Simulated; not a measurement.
Consider the energy of the reaction as written. Reaction: Ga (Cmce) + 1/2 N2 (gas) → cell A. The sign is products less reactants.

Cell A: a sheet of composition GaN built on GaN (zinc blende, F-43m) (111), with 1 atoms on that crystal's sites, 2 atoms, hexagonal cell of 3.22 Å (9.0 Å²), symmetry P-6m2 within 0.02 Å, 0.0 Å thick under 16 Å of vacuum, in-plane vectors held at the crystal's; planes from bottom to top: GaN, all atoms in one plane; spin state with PBE: run without spin, k-point mesh 11×11×1.
```yaml
crystal:
  lattice:
    - [3.21653, 0.00000, 0.00000]
    - [1.60826, 2.78560, 0.00000]
    - [0.00000, 0.00000, 16.34854]
  atoms:
    - { symbol: Ga, position: [0.00000, 0.00000, 0.49992] }
    - { symbol: N, position: [0.33333, 0.33333, 0.50008] }
```

Reference: Ga (Cmce), 4 atoms in the cell, k-point mesh 16×16×14 on the run's own vectors. Conventional cell: a = 4.5931 Å, b = 7.7357 Å, c = 4.5765 Å, α = 90.00°, β = 90.00°, γ = 90.00°.

Reference: an isolated N2 molecule (singlet) in a box of 11 × 11 × 13 Å.

All numbers come from an electronic-structure code, plane waves with PAW, its PAW set soft_1, cutoff 420 eV, 500 eV for r2SCAN. The structures are at rest with PBE, within the held lattices; other levels are single points on them. HSE06 runs on coarser k-point meshes, mended by the PBE difference between the two meshes. Some cells are metallic or hold partly filled levels, where a hybrid on a coarse mesh is less sure. Neutral cells; Fermi-Dirac smearing of at most 0.10 eV in the solids, energies taken to zero width. The lattices are those relaxed with PBE or held as stated, so at other levels the solids can be strained, which adds to the spread. A dispersion term (D3(BJ), or D4 for r2SCAN) was computed beside these levels and is taken off wherever the name lacks it. Nuclei at rest; no vibrational terms. Cell A has symmetry P-6m2 within 0.02 Å and got no random move, so less symmetric positions, which may lie lower, weren't tried.

Give the value at the level PBE.

-0.17 eV, for Ga (Cmce) + 1/2 N2 (gas) → cell A.

How does the value move with the functional?


```tsv
Level	value (eV)	less PBE
r2SCAN	-0.39	-0.22
HSE06	-0.30	-0.13
```

The levels shown span 0.22 eV, from r2SCAN (-0.39) to PBE (-0.17).
